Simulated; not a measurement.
A15 Cr3Si was calculated with PBE (PAW).

Input:

Input:
```yaml
crystal:
  lattice:
    - [-4.556, 0.0, 0.0]
    - [0.0, -4.556, 0.0]
    - [0.0, 0.0, -4.556]
  atoms:
    - { symbol: Cr, position: [0.25, 0.0, 0.5] }
    - { symbol: Cr, position: [0.5, 0.25, 0.0] }
    - { symbol: Cr, position: [0.5, 0.75, 0.0] }
    - { symbol: Cr, position: [0.75, 0.0, 0.5] }
    - { symbol: Cr, position: [0.0, 0.5, 0.75] }
    - { symbol: Cr, position: [0.0, 0.5, 0.25] }
    - { symbol: Si, position: [0.5, 0.5, 0.5] }
    - { symbol: Si, position: [0.0, 0.0, 0.0] }
basis:
  ecutwfc: 520
  ecutrho_ratio: 4
  xc_grid: 2
kpoints:
  mp_grid: { grid: [12, 12, 12] }
hamiltonian:
  xc: pbe
  dispersion: none
  pseudopotentials: { kind: paw }
scf:
  occupations: { method: fermi_dirac, width: 0.05 }
  convergence: { dr2_threshold: 0.0000000008 }
output:
  forces: true
  stress: true
  eigenvalues: true
```

How many irreducible k-points, plane waves at Γ does the program set up, and what pressure does the run end with?

84 irreducible k-points, 2517 plane waves at Γ; P = -6.65 GPa, so the cell is stretched and would shrink at this level.

Excerpt of the program's output:

```
Crystal: 8 atoms, lattice volume = 94.570 Å³
Basis set: ecut = 520 eV, 2517 PW (Γ), exchange–correlation on 72×72×72 points (8 copies of the dense FFT grid, shifted against one another)
Bands: 56, of which v1, the nominal top of the filled ones, is band 46 counted from 1 (45 counted from 0)
Symmetry: 48 space group operations
Space group: Pm-3n (ITA 223), of the structure as read, at distance tolerance 4.6e-5 Å
k-points: 84 of 1728
Functional: x = pbe(κ = 0.804, μ = 0.2195149727645171), c = pbe(β = 0.06672455060314922)
SCF iter   1: F=—  HF=-21540.811553 eV  |F-HF|=—  |Δ(HF+E_count)|=         —  Δρ=5.65e-3  dr2=1.01e-2
SCF iter   2: F=—  HF=-21540.810929 eV  |F-HF|=—  |Δ(HF+E_count)|=   6.24e-4  Δρ=2.83e-3  dr2=2.56e-3
  ...
SCF iter   7: F=—  HF=-21540.811163 eV  |F-HF|=—  |Δ(HF+E_count)|=   1.03e-8  Δρ=2.39e-6  dr2=4.04e-9
SCF iter   8: F=-21540.811163 eV  HF=-21540.811163 eV  |F-HF|=5.02e-10  |Δ(HF+E_count)|=  4.77e-10  Δρ=9.36e-7  dr2=6.43e-10
SCF 1 converged in 8 iterations: F = -21540.811163 eV  dr2 = 6.43e-10
SCF converged after 8 iterations
Free energy (F): -21540.811163 eV
Internal energy: -21540.762786 eV  (E = F + TS)
E sigma→0 (E₀):  -21540.786974 eV
Fermi energy:    17.526664 eV
--- Forces (eV/Å), atoms counted from 1 ---
  atom   1  Cr     0.00000000    -0.00000000     0.00000000
  atom   2  Cr    -0.00000000     0.00000000     0.00000000
  atom   3  Cr     0.00000000    -0.00000000     0.00000000
  atom   4  Cr    -0.00000000     0.00000000     0.00000000
  atom   5  Cr    -0.00000000     0.00000000     0.00000000
  atom   6  Cr    -0.00000000     0.00000000    -0.00000000
  atom   7  Si     0.00000000    -0.00000000     0.00000000
  atom   8  Si     0.00000000    -0.00000000     0.00000000
--- Stress (GPa, compression-positive) ---
       -6.645708       0.000000       0.000000
        0.000000      -6.645708       0.000000
       -0.000000       0.000000      -6.645708
  P = ⅓ Tr σ = -6.6457 GPa (-66.457 kbar)
```

Note: cell and atoms aren't relaxed at this level (pressure -6.6 GPa).

Cost on a shared machine: around 30 core-seconds (rough).

The program is a code for electronic structure.
